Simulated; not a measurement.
For TiRh (P4/mmm, No. 123), PBE (plane waves, PAW) gives:

lattice constant a: 2.966 Å
lattice parameter c: 3.409 Å

### Question
What does r²SCAN (PAW) give for the same quantities?

### Answer

- lattice constant a: 2.950 Å (falls by 0.5 %)
- lattice parameter c: 3.385 Å (decreases by 0.7 %)

Changes are worked out from the printed values.

Unless a cell is named, each level is at its own relaxed cell (PBE 15.00, r²SCAN 14.73 Å³/atom).

The crystal itself was run without spin with r²SCAN; a magnetic state was not tried in these runs.

The program's density-functional and Hartree–Fock values are scalar-relativistic unless marked +SOC, with PAW data made under PBE.
